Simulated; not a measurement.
## A computed series for BeS: response to strain

Consider BeS in the zinc blende structure (space group F-43m, No. 216; a = 4.7964 Å). Axes: x, y, z lie along the cube axes.

Strains are applied to the cell and any free atomic positions relax.

Calculations: LDA/PAW, no SOC.

Candidates:
(a) uniaxial strain ε_zz = −0.50 %
(b) uniaxial strain ε_zz = −2.00 %
(c) uniaxial strain ε_zz = −1.50 %
(d) uniaxial strain ε_zz = +3.00 %

Notes on the quantities. energy relative to the base: free energy F.

Task: Order them by energy relative to the base, lowest first.

Result: (a) uniaxial strain ε_zz = −0.50 % (+0.2 meV/atom), (c) uniaxial strain ε_zz = −1.50 % (+1.6 meV/atom), (b) uniaxial strain ε_zz = −2.00 % (+2.9 meV/atom), (d) uniaxial strain ε_zz = +3.00 % (+6.4 meV/atom)

No phonon test of stability was made.
